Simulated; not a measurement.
Consider the following.

```
CELL_PARAMETERS angstrom
      0.00000     2.58091     2.56672
      2.58091     0.00000     2.56672
      2.58091     2.58091     0.00000
ATOMIC_POSITIONS crystal
  Se 0.75000 0.75000 0.75000
  Be 0.00000 0.00000 0.00000
```

No spin polarisation.

All numbers come from an electronic-structure code, r2SCAN, PAW, cutoff 500 eV, scalar-relativistic without spin-orbit coupling. Settings: 11×11×11 k-points, 0.05 eV Fermi–Dirac smearing.

What is the computed electron mass?

0.84 mₑ along k, 0.27 mₑ across (at X).

What gap character does the calculation give?

Indirect, Γ → M.

What is the computed band gap?

3.07 eV.

What is the computed space group?

I-4m2 (No. 119).

The cells carry an imposed strain or load. Masses are band curvatures over ±0.01 Å⁻¹ around the edge. Along k means along the line from Γ to the band edge. Whether these cells are dynamically stable was not tested. The cell was made from BeSe in the zinc blende structure (space group F-43m, No. 216) by this change: uniaxial strain ε_zz = −0.55 %.
